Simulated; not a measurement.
# InSe (P-6m2, No. 187; structure not from a measured cell): properties by level of theory

```json
[
 {"level (code)": "PBE", "equilibrium lattice constant a (Å)": "[?]", "lattice parameter c (Å)": "18.601"},
 {"level (code)": "PBE-D4", "equilibrium lattice constant a (Å)": "[?]", "lattice parameter c (Å)": "16.562"},
 {"level (code)": "r²SCAN", "equilibrium lattice constant a (Å)": "4.043", "lattice parameter c (Å)": "17.390"}
]
```

**Question.** Fill in the missing entries.

**Answer.** 
- PBE, equilibrium lattice constant a (Å): 4.087
- PBE-D4, equilibrium lattice constant a (Å): 4.034

Caveats: the relaxation could not lower the start's symmetry, so the cell can be a saddle point above a distorted one (PBE, PBE-D4, r²SCAN). The program's density-functional and Hartree–Fock values are scalar-relativistic unless marked +SOC, with PAW data made under PBE.

Computed values are for the static lattice.
